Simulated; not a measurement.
**A computed series for BeO: point defects**

Base system: a 24-atom supercell of BeO in the wurtzite structure (space group P6_3mc, No. 186; a = 2.712 Å, c = 4.405 Å) at its relaxed geometry.

One neutral defect a cell, atoms relaxed at fixed cell.

Method: PBE (PAW, no SOC).

| variant | total moment of the cell | pressure | largest displacement of a host atom from its site in the perfect cell | gap of the supercell |
|---|---|---|---|---|
| perfect supercell | – | 0.0 GPa | – | 7.45 eV |
| O interstitial (started 1.50 Å from the nearest host atom), symmetric start | 0.0 μB | 14.6 GPa | 0.69 Å | 5.43 eV |
| Be vacancy, symmetric start | 2.0 μB | 2.8 GPa | 0.20 Å | zero |
| Ba on a Be site | 0.0 μB | 35.3 GPa | 0.69 Å | 5.50 eV |

Other magnetic orders, which the real material may have, were not ruled out. The cell is small, so the values are those of an ordered compound at a high defect concentration; dilute-limit values will differ. The mesh was chosen for an insulator and is coarse for the gapless case. Defects with a symmetric start kept the site's symmetry and may sit on a saddle; the others started slightly shaken. Seeded moments were not kept for O interstitial (started 1.50 Å from the nearest host atom) and Ba on a Be site.
